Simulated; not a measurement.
Li2O, point defects

The reference is an 18-atom supercell of Li2O in the anti-fluorite structure (space group Fm-3m, No. 225) at its relaxed geometry.

```
CELL_PARAMETERS angstrom
      2.28997     4.57995     2.28997
      2.28997    -4.57995     2.28997
      4.57995     2.28997    -2.28997
ATOMIC_POSITIONS crystal
  O  0.16667 0.50000 0.66667
  O  0.00000 0.00000 0.00000
  O  0.33333 0.00000 0.33333
  O  0.66667 0.00000 0.66667
  O  0.50000 0.50000 0.00000
  O  0.83333 0.50000 0.33333
  Li 0.54167 0.62500 0.66667
  Li 0.37500 0.12500 0.00000
  Li 0.70833 0.12500 0.33333
  Li 0.04167 0.12500 0.66667
  Li 0.87500 0.62500 0.00000
  Li 0.20833 0.62500 0.33333
  Li 0.29167 0.87500 0.66667
  Li 0.12500 0.37500 0.00000
  Li 0.45833 0.37500 0.33333
  Li 0.79167 0.37500 0.66667
  Li 0.62500 0.87500 0.00000
  Li 0.95833 0.87500 0.33333
```

One neutral defect a cell, atoms relaxed at fixed cell.

Method: PBEsol, PAW, cutoff 420 eV, without spin-orbit coupling.

```json
[
 {"case": "perfect supercell", "gap of the supercell": "4.88 eV", "largest displacement of a host atom from its site in the perfect cell": "–", "pressure": "0.0 GPa", "total moment of the cell": "–"},
 {"case": "S on a O site, symmetric start", "gap of the supercell": "4.02 eV", "largest displacement of a host atom from its site in the perfect cell": "0.19 Å", "pressure": "11.5 GPa", "total moment of the cell": "0.0 μB"},
 {"case": "Li interstitial (started 1.98 Å from the nearest host atom), symmetric start", "gap of the supercell": "zero", "largest displacement of a host atom from its site in the perfect cell": "0.15 Å", "pressure": "5.2 GPa", "total moment of the cell": "0.3 μB"},
 {"case": "Li vacancy", "gap of the supercell": "zero", "largest displacement of a host atom from its site in the perfect cell": "___", "pressure": "___", "total moment of the cell": "1.0 μB"},
 {"case": "C on a O site, symmetric start", "gap of the supercell": "0.15 eV", "largest displacement of a host atom from its site in the perfect cell": "0.10 Å", "pressure": "5.3 GPa", "total moment of the cell": "2.0 μB"},
 {"case": "Ca on a Li site, symmetric start", "gap of the supercell": "0.29 eV", "largest displacement of a host atom from its site in the perfect cell": "0.67 Å", "pressure": "15.6 GPa", "total moment of the cell": "1.0 μB"}
]
```

Question: Some entries are withheld; estimate them.

Answer: 
- Li vacancy, largest displacement of a host atom from its site in the perfect cell: 0.26 Å
- Li vacancy, pressure: -0.3 GPa

The magnetic state is the one reached from the starting moments; Li2O itself is non-magnetic, so the moments come from the defects, and another spin state of a defect may lie lower. The cell is small, so the values are those of an ordered compound at a high defect concentration; dilute-limit values will differ. The mesh was chosen for an insulator and is coarse for the gapless cases. Defects with a symmetric start kept the site's symmetry and may sit on a saddle; the others started slightly shaken. The cell with S on an O site was started with a moment and ended non-magnetic.
